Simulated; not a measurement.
Base system: TiTe2 in the CdI2 type structure (space group P-3m1, No. 164; a = 3.618 Å, c = 6.225 Å; layered, stacked along the Cartesian z axis).

Structures relaxed with Kohn–Sham DFT with the PBEsol-D3(BJ) functional, run with PAW and 420 eV plane waves, no SOC.

Base:

Simulated powder pattern, Cu Kα1, λ = 1.54056 Å (kinematic, ideal powder, no thermal factors, no anomalous dispersion; the 8 strongest lines at most, above 2 %, up to 2θ = 90°):

```
2θ (°)  I/Imax (%)    hkl
------  ----------  -----
28.66           15  (002)
31.95          100  (011)
40.83           33  (102)
50.41           24  (110)
52.88           17  (013)
59.01           12  (112)
60.93           15  (201)
82.93           13  (121)
```

One thing is altered: full substitution Te → Se; the structure is relaxed again.

Problem. Where do the lines fall after the change?

Solution. 
Simulated powder pattern, Cu Kα1, λ = 1.54056 Å (kinematic, ideal powder, no thermal factors, no anomalous dispersion; the 8 strongest lines at most, above 2 %, up to 2θ = 90°):

```tsv
2θ (°)	d (Å)	I/Imax (%)	hkl
31.37	2.849	10	(002)
34.16	2.623	100	(011)
44.12	2.051	36	(102)
53.70	1.705	25	(110)
57.64	1.598	15	(103)
65.20	1.430	15	(201)
89.34	1.096	13	(121)
89.58	1.093	9.0	(114)
```

The indices refer to each structure's own conventional cell; one index is shown for lines that coincide.

No phonon test of stability was made. The final runs are not spin-polarised.
